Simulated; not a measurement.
One structure in several materials: [001] wire, 3 by 3 atomic columns, bare {100} faces. Model cells with vacuum, each cut from its own PBE crystal and relaxed in the symmetry of the start. Spin was allowed only where a name says so.

Candidates: MgO (rock salt); LiF (rock salt); SrO (rock salt); LiH (rock salt). No spin-orbit coupling.

### Question
Order them by gap (lowest first) at the level PBE.

### Answer
SrO (rock salt) (2.0 eV), LiH (rock salt) (2.9 eV), MgO (rock salt) (3.4 eV), LiF (rock salt) (6.8 eV)
